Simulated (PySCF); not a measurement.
PySCF 2.14.0, HF/def2-svp: diethylamine (CCNCC), 16 atoms. The geometry is a generated start, not checked to be a minimum at this level.

task: energy
method: hf
basis: def2-svp
mol.max_memory: 7000 MB
mf.init_guess: minao (default)
mf.DIIS: CDIIS (default)
mf.diis_space: 8 (default)
mf.conv_tol: 1e-09 (default)
basis functions (reference run): 125

```xyz
16

C      2.2794    -0.6325    -0.0153
C      0.9585     0.0301     0.3491
N      0.0058    -0.1125    -0.7386
C     -1.2343     0.6179    -0.5496
C     -2.1168    -0.0352     0.5099
H      2.1159    -1.6810    -0.2489
H      2.7224    -0.1500    -0.8848
H      2.9795    -0.5615     0.8142
H      1.1335     1.0923     0.6069
H      0.5389    -0.4619     1.2302
H      0.4493     0.2015    -1.5985
H     -1.0569     1.6746    -0.2709
H     -1.7644     0.6073    -1.5062
H     -1.6697     0.0474     1.4969
H     -2.2515    -1.0877     0.2750
H     -3.0897     0.4512     0.5305
```
Charge 0, spin multiplicity 1.

The reference run uses exact four-centre integrals. One run each, on a shared machine, so no times are given.

Measured:

```csv
setting,energy against the reference
"COSX exchange (sgx_fit, pjs) with fitted J, mf.with_df.grids_level_i = 1, mf.with_df.grids_level_f = 4",−0.23 meV/atom
"COSX exchange (sgx_fit, pjs) with fitted J, mf.with_df.grids_level_i = 1, mf.with_df.grids_level_f = 3",−0.22 meV/atom
"COSX exchange (sgx_fit, pjs) with fitted J, mf.with_df.grids_level_i = 1, mf.with_df.grids_level_f = 2 (default)",−0.21 meV/atom
```

**Question.** Estimate the difference from the reference for COSX exchange (sgx_fit, pjs) with fitted J, mf.with_df.grids_level_i = 1, mf.with_df.grids_level_f = 1.

**Answer.** energy against the reference: −0.32 meV/atom. Total energies are compared; such shifts often cancel in part in energy differences. sgx_fit (COSX, pjs=True) fits J as well, so its difference is the sum of the grid's shift in exchange and the fit's in Coulomb.
